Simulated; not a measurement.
Start of a relaxation of ZnO-ML on WSSe (WSSe trigonal-prismatic (1H); with Se of the lower layer towards O/Zn of the upper; ZnO-ML a predicted or substrate-bound sheet, here free; layers strained to one cell):

```yaml
crystal:
  lattice:
    - [3.22148, 0.00000, 0.00000]
    - [-1.61074, 2.78989, 0.00000]
    - [0.00000, 0.00000, 24.60000]
  atoms:
    - { symbol: S, position: [0.66667, 0.33333, 0.36585] }
    - { symbol: W, position: [0.33333, 0.66666, 0.42805] }
    - { symbol: Se, position: [0.66667, 0.33333, 0.49797] }
    - { symbol: Zn, position: [0.66667, 0.33333, 0.63415] }
    - { symbol: O, position: [0.33333, 0.66666, 0.63415] }
```

The numbers are results of PBE (plane waves to 420 eV, PAW), not measurements. Scalar-relativistic, without spin–orbit coupling. Its k-point mesh 12×12×1, Fermi–Dirac width 0.01 eV. A dipole correction is on.

Without a dispersion term the force test is met over a range of spacings. Held fixed: the whole cell; free forces relaxed under 0.012 eV/Å.

Problem. What does it relax into, and how much energy is released?

Solution. The energy falls by 0.009 eV, and the end has space group P3m1, which the start had and the run cannot lower; the largest move of an atom within the cell is 0.203 Å (O5).

```yaml
crystal:
  lattice:
    - [3.22148, 0.00000, 0.00000]
    - [-1.61074, 2.78989, 0.00000]
    - [0.00000, 0.00000, 24.60000]
  atoms:
    - { symbol: S, position: [0.66667, 0.33333, 0.35994] }
    - { symbol: W, position: [0.33333, 0.66667, 0.42289] }
    - { symbol: Se, position: [0.66667, 0.33333, 0.49296] }
    - { symbol: Zn, position: [0.66667, 0.33333, 0.64200] }
    - { symbol: O, position: [0.33333, 0.66667, 0.64238] }
```
